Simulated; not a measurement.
This input is the reference run, GaN in the wurtzite structure (space group P6_3mc, No. 186), computed with PBE/PAW, no SOC:

Input:
```yaml
crystal:
  lattice:
    - [3.2183683989, 0, 0]
    - [-1.6091841994, 2.7871887922, 0]
    - [0, 0, 5.2431974389]
  atoms:
    - { symbol: Ga, position: [0.3333333333, 0.6666666667, 0.0001355771] }
    - { symbol: Ga, position: [0.6666666667, 0.3333333333, 0.5001355771] }
    - { symbol: N, position: [0.3333333333, 0.6666666667, 0.3768644229] }
    - { symbol: N, position: [0.6666666667, 0.3333333333, 0.8768644229] }
basis: { ecutwfc: 420, ecutrho_ratio: 4, xc_grid: 2, fft_grid_basis: typed }
kpoints: { mp_grid: { grid: [12, 12, 6] } }
hamiltonian:
  xc: pbe
  dispersion: none
  pseudopotentials: { kind: paw }
scf: { occupations: { method: fermi_dirac, width: 0.05 }, convergence: { dr2_threshold: 0.0000000004 } }
output: { forces: true, stress: true }
checkpoint: { write: state.ck, write_every: 1000 }
```

Q: Write the input for this change: uniaxial strain ε_xx = −0.60 %, all other strain components held at zero, atoms relaxed at fixed cell.

A: 
Input:
```yaml
crystal:
  lattice:
    - [3.1990581885, 0, 0]
    - [-1.5995290942, 2.7871887922, 0]
    - [0, 0, 5.2431974389]
  atoms:
    - { symbol: Ga, position: [0.3333333333, 0.6666666667, 0.0001355771] }
    - { symbol: Ga, position: [0.6666666667, 0.3333333333, 0.5001355771] }
    - { symbol: N, position: [0.3333333333, 0.6666666667, 0.3768644229] }
    - { symbol: N, position: [0.6666666667, 0.3333333333, 0.8768644229] }
basis: { ecutwfc: 420, ecutrho_ratio: 4, xc_grid: 2, fft_grid_basis: typed }
kpoints: { mp_grid: { grid: [12, 12, 6] } }
hamiltonian:
  xc: pbe
  dispersion: none
  pseudopotentials: { kind: paw }
scf: { occupations: { method: fermi_dirac, width: 0.05 }, convergence: { dr2_threshold: 0.0000000004 } }
relax: { f_tol: 0.005, max_steps: 50 }
output: { forces: true, stress: true }
checkpoint: { write: state.ck, write_every: 1000 }
```
This is the input that was run.

Whether these cells are dynamically stable was not tested.
